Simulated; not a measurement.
L1₂ (Cu3Au-type) Pt3Co was calculated with PBE0 (PAW).

Numerical settings: plane-wave cutoff 460 eV, 8×8×8 k mesh, Fermi–Dirac smearing 0.05 eV, spin-polarised with parallel moments, scalar-relativistic PAW data made under PBE.

The cell has the measured lattice: a = b = c = 3.8310 Å, α = β = γ = 90.00°.

### Question
Predict the magnetic moment (largest site, within a sphere).

### Answer

* **magnetic moment (largest site, within a sphere)**: 2.46 μB

Note: cell and atoms aren't relaxed at this level (pressure 10.3 GPa).

Moments are spin moments.

Spin–orbit coupling is not included.

Static lattice: no zero-point or thermal effects.
